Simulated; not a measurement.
A structure of MnP-type NiSi (1 0 0) on wurtzite GaN (0 0 1) (film strained to the substrate, started from cuts of the bulks and a machine-learned relaxation; slabs Ga12N12 and Ni8Si8, which can lie off the formulas) off equilibrium:

```yaml
crystal:
  lattice:
    - [5.57456, 0.00000, 0.22554]
    - [0.00000, 3.21848, -0.02065]
    - [3.21518, -1.38598, 27.35502]
  atoms:
    - { symbol: Ga, position: [0.41964, 0.97653, 0.05605] }
    - { symbol: Ga, position: [0.93684, 0.47473, 0.05696] }
    - { symbol: Ga, position: [0.68143, 0.02400, 0.15318] }
    - { symbol: Ga, position: [0.18434, 0.52362, 0.15171] }
    - { symbol: N, position: [0.36975, 0.01309, 0.13000] }
    - { symbol: N, position: [0.86418, 0.51244, 0.12955] }
    - { symbol: N, position: [0.78259, 0.96102, 0.03304] }
    - { symbol: N, position: [0.27435, 0.46851, 0.04023] }
    - { symbol: Ga, position: [0.27397, 0.07006, 0.24807] }
    - { symbol: Ga, position: [0.77541, 0.57005, 0.24827] }
    - { symbol: Ga, position: [0.53346, 0.11502, 0.34351] }
    - { symbol: Ga, position: [0.03359, 0.61535, 0.34378] }
    - { symbol: N, position: [0.21764, 0.10430, 0.32066] }
    - { symbol: N, position: [0.71853, 0.60420, 0.32077] }
    - { symbol: N, position: [0.62591, 0.05888, 0.22540] }
    - { symbol: N, position: [0.12613, 0.55867, 0.22464] }
    - { symbol: Ga, position: [0.12657, 0.16098, 0.43947] }
    - { symbol: Ga, position: [0.62446, 0.66040, 0.43926] }
    - { symbol: Ga, position: [0.37468, 0.21130, 0.54408] }
    - { symbol: Ga, position: [0.87185, 0.71112, 0.54030] }
    - { symbol: N, position: [0.06922, 0.19777, 0.51288] }
    - { symbol: N, position: [0.55917, 0.69543, 0.51173] }
    - { symbol: N, position: [0.47691, 0.14900, 0.41569] }
    - { symbol: N, position: [0.97699, 0.64974, 0.41623] }
    - { symbol: Ni, position: [0.27927, 0.29972, 0.73558] }
    - { symbol: Ni, position: [0.23462, 0.25084, 0.63519] }
    - { symbol: Ni, position: [0.86986, 0.75529, 0.64255] }
    - { symbol: Ni, position: [0.64606, 0.80131, 0.73907] }
    - { symbol: Si, position: [0.92107, 0.28392, 0.70124] }
    - { symbol: Si, position: [0.65054, 0.23965, 0.61015] }
    - { symbol: Si, position: [0.43557, 0.76912, 0.67341] }
    - { symbol: Si, position: [0.01097, 0.81762, 0.77247] }
    - { symbol: Ni, position: [0.12576, 0.39482, 0.93035] }
    - { symbol: Ni, position: [0.07158, 0.34692, 0.83306] }
    - { symbol: Ni, position: [0.69855, 0.84931, 0.83653] }
    - { symbol: Ni, position: [0.49680, 0.89500, 0.93292] }
    - { symbol: Si, position: [0.75376, 0.37889, 0.89813] }
    - { symbol: Si, position: [0.48874, 0.33069, 0.80011] }
    - { symbol: Si, position: [0.27757, 0.86634, 0.87148] }
    - { symbol: Si, position: [0.85709, 0.91896, 0.96787] }
```

Method: PBE (plane waves to 420 eV, PAW). Scalar-relativistic, without spin–orbit coupling; the runs are not spin-polarised. Its k-point mesh 5×8×1, Fermi–Dirac width 0.05 eV.

Q: What forces act on the atoms (eV/Å, in the order given), and what is the pressure?

A: 
| atom | Fx | Fy | Fz |
|---|---|---|---|
| Ga1 | 0.144 | -0.027 | 0.328 |
| Ga2 | -0.132 | -0.052 | 0.552 |
| Ga3 | -0.074 | -0.006 | 0.023 |
| Ga4 | 0.063 | -0.007 | 0.076 |
| N5 | 0.053 | -0.001 | -0.137 |
| N6 | 0.033 | -0.013 | -0.161 |
| N7 | -0.241 | 0.022 | -0.607 |
| N8 | 0.282 | 0.010 | -0.929 |
| Ga9 | -0.014 | -0.004 | -0.054 |
| Ga10 | 0.034 | -0.005 | 0.005 |
| Ga11 | -0.003 | 0.003 | -0.003 |
| Ga12 | 0.001 | 0.002 | -0.011 |
| N13 | 0.013 | -0.002 | -0.053 |
| N14 | -0.007 | -0.001 | -0.060 |
| N15 | 0.021 | -0.001 | 0.031 |
| N16 | -0.037 | -0.001 | 0.030 |
| Ga17 | 0.035 | 0.007 | 0.218 |
| Ga18 | -0.071 | 0.005 | 0.284 |
| Ga19 | -0.103 | -0.009 | -1.783 |
| Ga20 | 0.417 | -0.040 | -1.431 |
| N21 | -0.240 | -0.001 | 1.094 |
| N22 | 0.105 | 0.013 | 0.952 |
| N23 | -0.019 | 0.005 | 0.144 |
| N24 | -0.015 | 0.001 | 0.220 |
| Ni25 | -0.046 | 0.000 | 0.049 |
| Ni26 | 0.614 | 0.011 | 0.531 |
| Ni27 | -0.589 | -0.006 | -0.761 |
| Ni28 | 0.157 | 0.009 | 0.014 |
| Si29 | -0.002 | -0.014 | 0.046 |
| Si30 | -0.162 | 0.006 | 0.675 |
| Si31 | -0.309 | 0.020 | 0.105 |
| Si32 | 0.072 | 0.000 | -0.154 |
| Ni33 | -0.368 | 0.079 | 0.185 |
| Ni34 | -0.012 | 0.020 | 0.056 |
| Ni35 | -0.024 | -0.030 | -0.332 |
| Ni36 | 0.302 | -0.010 | 0.189 |
| Si37 | -0.054 | 0.003 | 0.773 |
| Si38 | 0.046 | 0.013 | 0.178 |
| Si39 | 0.008 | -0.002 | -0.330 |
| Si40 | 0.123 | 0.001 | 0.048 |

Pressure: 0.71 GPa.
